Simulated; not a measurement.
C: uniaxial strain ε_xx = +1.27 %

Take C in the diamond structure (space group Fd-3m, No. 227; a = 3.5538 Å) as the base. Axes: x, y, z lie along the cube axes.

Now apply this change: the cell is stretched by 1.27 % along x with no lateral relaxation; the atoms relax in the strained cell.

Method: DFT with PBEsol, PAW potentials and a 420 eV plane-wave cutoff, no spin-orbit coupling. Settings: 16×16×16 k-points, 0.05 eV Fermi–Dirac smearing.

```csv
quantity,base,changed,shift
volume per atom,5.61 Å³,5.68 Å³,+0.07 Å³
shortest interatomic distance,1.539 Å,1.545 Å,+0.0065 Å
energy relative to the base (free energy F),0 meV/atom,+3.0 meV/atom,+3.0 meV/atom
"pressure (mean of the normal stresses, compression positive)",0.00 GPa,-5.54 GPa,-5.54 GPa
band gap,4.03 eV,3.84 eV,-0.19 eV
gap character,–,"indirect, Γ → Γ–X (75 % along)",–
smallest direct gap,5.57 eV,5.42 eV,-0.15 eV
electron mass,"1.6 mₑ along k, 0.29 mₑ across (off the special points)","1.6 mₑ along k, 0.29 mₑ across (off the special points)",–
"valence-band top at Γ (three highest levels, from the VBM)","0.00, 0.00, 0.00 eV","0.00, 0.00, -0.19 eV",–
"valley order (the lowest conduction-band minima on the path, energy above the VBM, named in the base's zone)","a point along ⟨100⟩, about 1.3 Å⁻¹ from Γ 4.03 eV","a point along [010], about 1.3 Å⁻¹ from Γ 3.84 eV; a point along [100], about 1.3 Å⁻¹ from Γ 4.14 eV",–
"stress (xx, yy, zz, yz, xz, xy; compression positive)",–,"(-13.37, -1.63, -1.63, 0.00, 0.00, 0.00) GPa",–
```

Effective masses come from finite differences of ±0.01 Å⁻¹. Along k means along the line from Γ to the band edge. No phonon test of stability was made. k-point labels follow each cell's own Brillouin zone.
